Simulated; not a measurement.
Consider a 16-atom supercell of ZrC in the rock salt structure (space group Fm-3m, No. 225; a = 4.7087 Å) at its relaxed geometry.

The values are results of PBE (plane waves to 420 eV, PAW, without spin-orbit coupling), not measurements.

For the base:

The pressure is 0.0 GPa.

Now apply this change: one Li atom is added in an open site, starting 1.84 Å from the nearest host atom, atoms relaxed at fixed cell, starting from a slightly rattled geometry.

Question: What does the calculation give for the final site of the added atom, largest displacement of a host atom from its site in the perfect cell and pressure after the change?

Answer: The final site of the added atom amounts to 4 C at 2.02 Å (tetrahedral); the largest displacement of a host atom from its site in the perfect cell amounts to 0.13 Å; the pressure goes from zero to 8.4 GPa.

The cell is small, so the values are those of an ordered compound at a high defect concentration; dilute-limit values will differ. All final runs are without spin polarisation. The defect cell is not spin-polarised.

The program is an electronic-structure code.
